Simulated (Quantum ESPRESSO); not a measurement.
A self-consistent single point of GaN (P6_3mc, 12 atoms in the cell) with Quantum ESPRESSO

Computed with PBE, GBRV 1.5 ultrasoft (PBE) pseudopotentials (plane waves; Quantum ESPRESSO).

The input file:

```fortran
&control
  calculation = 'scf'
  prefix = 'scf'
  outdir = './tmp/'
  pseudo_dir = './'
  tprnfor = .true.
  tstress = .true.
/
&system
  ibrav = 0
  nat = 12
  ntyp = 2
  ecutwfc = 50
  ecutrho = 250
  occupations = 'smearing'
  smearing = 'marzari-vanderbilt'
  degauss = 0.0036749
/
&electrons
  conv_thr = 1e-10
  mixing_beta = 0.3
/
ATOMIC_SPECIES
Ga    69.7230  ga_pbe_v1.4.uspp.F.UPF
N     14.0070  n_pbe_v1.2.uspp.F.UPF
ATOMIC_POSITIONS crystal
Ga    0.00000000    0.00000000    0.00000000
Ga    0.00000000    0.00000000    0.50000000
Ga    0.66666667    0.33333333    0.83325000
Ga    0.33333333    0.66666667    0.33325000
Ga    0.66666667    0.33333333    0.16650000
Ga    0.33333333    0.66666667    0.66650000
N     0.00000000    0.00000000    0.87460000
N     0.00000000    0.00000000    0.37460000
N     0.66666667    0.33333333    0.70785000
N     0.33333333    0.66666667    0.20785000
N     0.66666667    0.33333333    0.04150000
N     0.33333333    0.66666667    0.54150000
K_POINTS automatic
5 5 1  0 0 0
CELL_PARAMETERS angstrom
   3.24179079     0.00000000     0.00000000
  -1.62089540     2.80747318     0.00000000
   0.00000000     0.00000000    15.90733100
```

Log, with long lists cut:

```
     Message from routine setup:
     using ibrav=0 with symmetry is DISCOURAGED, use correct ibrav instead
     G-vector sticks info
     --------------------
     sticks:   dense  smooth     PW     G-vecs:    dense   smooth      PW
     Sum         649     511    151                65431    46581    7579

     bravais-lattice index     =            0
     lattice parameter (alat)  =       6.1261  a.u.
     unit-cell volume          =     976.9999 (a.u.)^3
     number of atoms/cell      =           12
     number of atomic types    =            2
     number of electrons       =       144.00
     number of Kohn-Sham states=           86
     kinetic-energy cutoff     =      50.0000  Ry
     charge density cutoff     =     250.0000  Ry
     scf convergence threshold =      1.0E-10
     mixing beta               =       0.3000
     number of iterations used =            8  plain     mixing
     Exchange-correlation= SLA  PW   PBE  PBE
                           (   1   4   3   4   0   0   0)

     crystal axes: (cart. coord. in units of alat)
               a(1) = (   1.000000   0.000000   0.000000 )
               a(2) = (  -0.500000   0.866025   0.000000 )
               a(3) = (   0.000000   0.000000   4.906958 )

     reciprocal axes: (cart. coord. in units 2 pi/alat)
               b(1) = (  1.000000  0.577350 -0.000000 )
               b(2) = (  0.000000  1.154701  0.000000 )
               b(3) = (  0.000000 -0.000000  0.203792 )

     ./ga_pbe_v1.4.uspp.F.UPF
     Pseudo is Ultrasoft + core correction, Zval = 19.0
     Using radial grid of  871 points,  6 beta functions with:
     Q(r) pseudized with  8 coefficients,  rinner =    1.250   1.250   1.250
                                                       1.250   1.250

     ./n_pbe_v1.2.uspp.F.UPF
     Pseudo is Ultrasoft + core correction, Zval =  5.0
     Using radial grid of  729 points,  4 beta functions with:
   [... lines left out ...]
         7        N      tau(   7) = (   0.0000000   0.0000000   4.2916254  )
         8        N      tau(   8) = (   0.0000000   0.0000000   1.8381464  )
         9        N      tau(   9) = (   0.5000000   0.2886751   3.4733902  )
        10        N      tau(  10) = (  -0.0000000   0.5773503   1.0199112  )
        11        N      tau(  11) = (   0.5000000   0.2886751   0.2036388  )
        12        N      tau(  12) = (  -0.0000000   0.5773503   2.6571177  )

     number of k points=     5  Marzari-Vanderbilt smearing, width (Ry)=  0.0037
                       cart. coord. in units 2pi/alat
        k(    1) = (   0.0000000   0.0000000   0.0000000), wk =   0.0800000
        k(    2) = (   0.0000000   0.2309401   0.0000000), wk =   0.4800000
        k(    3) = (   0.0000000   0.4618802   0.0000000), wk =   0.4800000
        k(    4) = (   0.2000000   0.3464102   0.0000000), wk =   0.4800000
        k(    5) = (   0.2000000   0.5773503   0.0000000), wk =   0.4800000

     Dense  grid:    65431 G-vectors     FFT dimensions: (  32,  32, 160)

     Smooth grid:    46581 G-vectors     FFT dimensions: (  27,  27, 144)

     Initial potential from superposition of free atoms

     starting charge     137.9999, renormalised to     144.0000
     Self-consistent Calculation

     iteration #  1     ecut=    50.00 Ry     beta= 0.30
     Davidson diagonalization with overlap
     ethr =  1.00E-02,  avg # of iterations =  3.0

     total energy              =   -2606.39536634 Ry
     estimated scf accuracy    <      30.81020083 Ry

     iteration #  2     ecut=    50.00 Ry     beta= 0.30
     Davidson diagonalization with overlap
     ethr =  1.00E-02,  avg # of iterations =  2.0

     total energy              =   -2613.31552970 Ry
     estimated scf accuracy    <       0.27457768 Ry

     iteration #  3     ecut=    50.00 Ry     beta= 0.30
     Davidson diagonalization with overlap
     ethr =  1.91E-04,  avg # of iterations =  4.4

     total energy              =   -2613.29289743 Ry
     estimated scf accuracy    <       0.11762626 Ry

   [... 8 blocks of this kind left out ...]

     iteration # 12     ecut=    50.00 Ry     beta= 0.30
     Davidson diagonalization with overlap
     ethr =  1.42E-12,  avg # of iterations =  2.8

     total energy              =   -2613.29729121 Ry
     estimated scf accuracy    <          1.1E-10 Ry

     iteration # 13     ecut=    50.00 Ry     beta= 0.30
     Davidson diagonalization with overlap
     ethr =  1.00E-13,  avg # of iterations =  4.0
     End of self-consistent calculation

          k = 0.0000 0.0000 0.0000 (  5767 PWs)   bands (ev):

   -82.7710 -82.7710 -82.7704 -82.7704 -82.7704 -82.7704 -82.7431 -82.7430
   -82.7396 -82.7396 -82.7396 -82.7396 -82.7180 -82.7179 -82.7150 -82.7150
   -82.7150 -82.7150  -5.5040  -5.2708  -5.2312  -4.8833  -4.8513  -4.7594
    -3.3928  -3.3928  -3.3902  -3.3860  -3.3860  -3.3494  -3.3494  -3.3460
    -3.3460  -3.3152  -3.3152  -3.3115  -3.3115  -3.2683  -3.2410  -3.1471
    -3.1471  -3.1416  -3.1416  -3.1100  -3.1100  -3.1096  -3.1096  -3.0773
    -3.0773  -3.0709  -3.0709  -2.5948  -2.5755  -1.8641   3.2940   4.8145
     4.8530   7.7111   7.7494   9.0839   9.0839   9.2730   9.2730   9.3181
     9.3181   9.7406   9.7406   9.7653   9.7653   9.9875  10.0036  10.0036
    11.4500  13.0425  13.1941  14.0065  14.1750  14.2409  18.2036  18.4045
    18.5465  18.7879  18.9753  19.7778  19.7780  20.0641

          k = 0.0000 0.2309 0.0000 (  5834 PWs)   bands (ev):

   -82.7710 -82.7710 -82.7708 -82.7707 -82.7706 -82.7706 -82.7431 -82.7430
   -82.7399 -82.7399 -82.7398 -82.7397 -82.7180 -82.7179 -82.7154 -82.7153
   -82.7152 -82.7151  -5.1946  -5.0301  -4.9930  -4.7740  -4.7428  -4.6899
    -3.3587  -3.3520  -3.3404  -3.3387  -3.3282  -3.3158  -3.3033  -3.2900
    -3.2877  -3.2825  -3.2555  -3.2521  -3.2287  -3.2138  -3.1933  -3.1614
    -3.1491  -3.1388  -3.1319  -3.1222  -3.1121  -3.1076  -3.1014  -3.0727
    -3.0656  -3.0017  -2.9749  -2.2830  -2.2613  -1.6101   3.7958   4.9629
     4.9947   6.6585   6.7282   7.1073   7.6265   7.6711   7.7677   8.4331
     8.7000   8.7395   8.8054   8.9483   9.3317   9.3582   9.6540   9.6912
    13.3702  14.1094  14.2241  15.2642  15.4385  15.8016  17.0587  17.2891
    17.3540  18.0502  18.1224  18.6097  19.2564  19.7044

   [... 3 blocks of this kind left out ...]

     the Fermi energy is    10.8296 ev

!    total energy              =   -2613.29729128 Ry
     estimated scf accuracy    <          3.2E-11 Ry
     smearing contrib. (-TS)   =      -0.00000000 Ry
     internal energy E=F+TS    =   -2613.29729128 Ry

     The total energy is F=E-TS. E is the sum of the following terms:
   [... lines left out ...]

     convergence has been achieved in  13 iterations

     Forces acting on atoms (cartesian axes, Ry/au):

     atom    1 type  1   force =     0.00000000    0.00000000   -0.00327609
     atom    2 type  1   force =     0.00000000    0.00000000   -0.00327609
     atom    3 type  1   force =    -0.00000000   -0.00000000   -0.00084898
     atom    4 type  1   force =     0.00000000    0.00000000   -0.00084898
     atom    5 type  1   force =     0.00000000   -0.00000000    0.00046041
     atom    6 type  1   force =     0.00000000    0.00000000    0.00046041
     atom    7 type  2   force =     0.00000000    0.00000000    0.00190118
     atom    8 type  2   force =     0.00000000   -0.00000000    0.00190118
     atom    9 type  2   force =     0.00000000   -0.00000000    0.00237066
     atom   10 type  2   force =     0.00000000    0.00000000    0.00237066
     atom   11 type  2   force =    -0.00000000   -0.00000000   -0.00060718
     atom   12 type  2   force =    -0.00000000   -0.00000000   -0.00060718

     Total force =     0.006522     Total SCF correction =     0.000010

          total   stress  (Ry/bohr**3)                   (kbar)     P=      -42.21
  -0.00026385  -0.00000000   0.00000000          -38.81       -0.00        0.00
  -0.00000000  -0.00026385   0.00000000           -0.00      -38.81        0.00
   0.00000000   0.00000000  -0.00033315            0.00        0.00      -49.01

   JOB DONE.
```

The run converged in 13 iterations.

The starting cell was generated: these elements placed on a structure prototype, without a prior relaxation; it need not be a known phase or ordering of this composition. Its lattice was rescaled by a random factor within 2.5 % of one. With a pressure of about -4 GPa the cell is away from its equilibrium volume at this level.

Cost on one core of a shared machine: roughly 2 min.
